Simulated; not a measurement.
Start from W in the bcc (W type) structure (space group Im-3m, No. 229; a = 3.1838 Å; relaxed with 0.1 eV smearing). Axes: x, y, z lie along the cube axes.

All numbers come from PBE (plane waves to 420 eV, PAW, no SOC).

One thing is altered: a pure shear with ε_xy = ε_yx = 0.0171, atoms relaxed at fixed cell.

**Question.** Predict the stress tensor and what it implies for the stiffness.

**Answer.** Stress of the strained cell less that of the base (GPa, compression positive):
```
    0.3    -4.9     0.0
   -4.9     0.3     0.0
    0.0     0.0     0.4
```

Then −Δσ/γ with γ = 2ε = 0.0342 gives secant stiffness values (nonlinear terms included at this strain): C66 ≈ 142 GPa.

As a check, the harmonic strain energy −½ V₀ Δσ:ε is 8.4 meV/atom; the computed energy rise is 8.3 meV/atom.

No phonon test of stability was made. The final runs are not spin-polarised.

The program is a quantum-chemistry and plane-wave code.
